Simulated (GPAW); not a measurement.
**A self-consistent single point of Li2O (I4mm, 3 atoms in the cell) with GPAW**

Computed with LDA (Perdew-Wang 92), GPAW PAW datasets LDA (gpaw-data 1.0.1) (plane waves; GPAW).

Input as run:

```python
from ase import Atoms
from ase.units import GPa
from gpaw import GPAW

atoms = Atoms(['Li', 'Li', 'O'],
              cell=[[0.000000, 2.298450, 2.298450],
                    [2.298450, 0.000000, 2.298450],
                    [2.298450, 2.298450, 0.000000]],
              positions=[[1.149225, 1.149225, 1.149225],
                         [3.447675, 3.447675, 3.447675],
                         [0.000000, 0.000000, 0.050000]],
              pbc=True)

calc = GPAW(mode={'name': 'pw', 'ecut': 950},
            xc='LDA',
            kpts=(5, 5, 5),
            occupations={'name': 'fermi-dirac', 'width': 0.02},
            nbands=-8,
            convergence={'density': 1e-05, 'bands': -6},
            symmetry={'symmorphic': False, 'tolerance': 0.0005},
            maxiter=120)

atoms.calc = calc

energy = atoms.get_potential_energy()
print('Energy (eV):', round(energy, 6))
forces = atoms.get_forces()
print('Forces (eV/Ang):')
print(forces.round(5))
stress = atoms.get_stress()
print('Stress (GPa, Voigt):', (stress / GPa).round(4))
```

The program printed (abridged):

```
Input parameters:
  convergence: {bands: -6,
                density: 1e-05}
  kpts: [5 5 5]
  maxiter: 120
  mode: {ecut: 950,
         name: pw}
  nbands: -8
  occupations: {name: fermi-dirac,
                width: 0.02}
  symmetry: {symmorphic: False,
             tolerance: 0.0005}

species:
  Li:
    name: Lithium
    Z: 3.0
    valence: 1
    core: 2
    charge: 0.0
    file: Li.LDA.gz

    # Using partial waves for Li as LCAO basis

  O:
    name: Oxygen
    Z: 8.0
    valence: 6
    core: 2
    charge: 0.0
    file: O.LDA.gz

    # Using partial waves for O as LCAO basis

Reference energy: -2427.125660  # eV

Spin-paired calculation

Convergence criteria:
 Maximum [total energy] change in last 3 cyles: 0.0005 eV / valence electron
 Maximum integral of absolute [dens]ity change: 1e-05 electrons / valence electron
 Maximum integral of absolute [eigenst]ate change: 4e-08 eV^2 / valence electron
 Maximum number of scf [iter]ations: 120

Symmetries present (total): 8
Symmetries with fractional translations: 0
125 k-points: 5 x 5 x 5 Monkhorst-Pack grid
18 k-points in the irreducible part of the Brillouin zone
       k-points in crystal coordinates                weights
   0:     0.00000000    0.00000000    0.00000000          1/125
   1:     0.20000000    0.00000000    0.20000000          4/125
   2:     0.20000000    0.20000000    0.00000000          2/125
   [... 7 lines left out ...]
          ...
  17:     0.40000000    0.40000000    0.40000000          8/125

Wave functions: Plane wave expansion
  Cutoff energy: 950.000 eV
  Number of coefficients (min, max): 1596, 1639
  Pulay-stress correction: 0.000000 eV/Ang^3 (de/decut=0.000000)

Occupation numbers: Fermi-Dirac:
  width: 0.0200  # eV

Eigensolver

Densities:
  Coarse grid: 24*24*24 grid
  Fine grid: 48*48*48 grid
  Total Charge: 0.000000

Density mixing:
  Method: separate
  Backend: pulay
  Linear mixing parameter: 0.05
  old densities: 5
  Damping of long wavelength oscillations: 50

Hamiltonian:
  XC and Coulomb potentials evaluated on a 48*48*48 grid
  External potential:
    NoExternalPotential

Number of atoms: 3
Number of atomic orbitals: 12
Number of bands in calculation: 12
Number of valence electrons: 8
Bands to converge: 6

Density initialized from atomic densities
  12 bands from LCAO basis set

Atomic positions and initial magnetic moments

Positions:
   0 Li     1.149225    1.149225    1.149225    ( 0.0000,  0.0000,  0.0000)
   1 Li     3.447675    3.447675    3.447675    ( 0.0000,  0.0000,  0.0000)
   2 O      0.000000    0.000000    0.050000    ( 0.0000,  0.0000,  0.0000)

Unit cell:
           periodic     x           y           z      points  spacing
  1. axis:    yes    0.000000    2.298450    2.298450    24     0.1106
  2. axis:    yes    2.298450    0.000000    2.298450    24     0.1106
  3. axis:    yes    2.298450    2.298450    0.000000    24     0.1106

  Lengths:   3.250499   3.250499   3.250499
  Angles:   60.000000  60.000000  60.000000

Effective grid spacing dv^(1/3) = 0.1207

     iter     time        total  log10-change:
                         energy   eigst   dens
iter:   1 --:--:--   -16.483683   +0.67
iter:   2 --:--:--   -16.280899   -1.68  -0.80
iter:   3 --:--:--   -15.827403   -1.79  -0.85
iter:   4 --:--:--   -15.766426   -2.26  -1.04
iter:   5 --:--:--   -15.749817   -2.35  -1.34
iter:   6 --:--:--   -15.752102   -3.49  -2.03
iter:   7 --:--:--   -15.750319c  -4.24  -2.07
iter:   8 --:--:--   -15.750104c  -4.48  -2.68
iter:   9 --:--:--   -15.750129c  -4.94  -3.45
iter:  10 --:--:--   -15.750095c  -5.29  -3.12
iter:  11 --:--:--   -15.750095c  -7.69c -4.57
iter:  12 --:--:--   -15.750095c  -7.76c -4.57
iter:  13 --:--:--   -15.750095c  -8.32c -4.38
iter:  14 --:--:--   -15.750095c  -8.92c -4.76
iter:  15 --:--:--   -15.750095c  -8.35c -4.90
iter:  16 --:--:--   -15.750095c  -8.12c -4.54
iter:  17 --:--:--   -15.750095c  -9.50c -4.86
iter:  18 --:--:--   -15.750095c -10.83c -4.97
iter:  19 --:--:--   -15.750095c -10.64c -5.00
iter:  20 --:--:--   -15.750095c -11.30c -5.12c

Converged after 20 iterations.

Dipole moment: (0.000000, 0.000000, -1.212001) |e|*Ang

Energy contributions relative to reference atoms: (reference = -2427.125660)

Kinetic:        +17.842103
Potential:      -16.179317
External:        +0.000000
XC:             -17.623559
Entropy (-ST):   -0.000000
Local:           +0.210678
SIC:             +0.000000
--------------------------
Free energy:    -15.750095
Extrapolated:   -15.750095

Showing only first 2 kpts
 Kpt  Band  Eigenvalues  Occupancy
  0     2      1.05374    2.00000
  0     3      1.06352    2.00000
  0     4      6.38069    0.00000
  0     5     12.72914    0.00000

  1     2      0.49729    2.00000
  1     3      0.51164    2.00000
  1     4      7.13041    0.00000
  1     5     13.09155    0.00000

Fermi level: 2.50600

Gap: 5.146 eV
Transition (v -> c):
  (s=0, k=0, n=3, [0.00, 0.00, 0.00]) -> (s=0, k=8, n=4, [0.40, 0.00, 0.40])
Direct/indirect transitions are different
Direct gap: 5.317 eV
Transition at: (s=0, k=0, n=3, [0.00, 0.00, 0.00])
Energy (eV): -15.750095

Forces in eV/Ang:
  0 Li    0.00000   -0.00000    0.13882
  1 Li    0.00000   -0.00000    0.13882
  2 O     0.00000    0.00000   -0.27720

Stress tensor:
     0.012177     0.000000    -0.000000
     0.000000     0.012177     0.000000
    -0.000000     0.000000     0.012920
Stress (GPa, Voigt): [ 1.9509  1.9509  2.07    0.     -0.      0.    ]
```

The run converged in 20 iterations. GPAW prints stress with tension positive.

At such cutoffs GPAW's stress carries a finite-basis (Pulay) error, which enters relaxed cells too; its log prints stress with tension positive.

The starting cell has typed, rounded lattice constants, without a prior relaxation at this level. Its lattice was rescaled by up to half a per cent. One atom was moved a little off its site on purpose. Another mesh or the band path of this cell gives a smaller gap, so this value is not converged in the mesh.
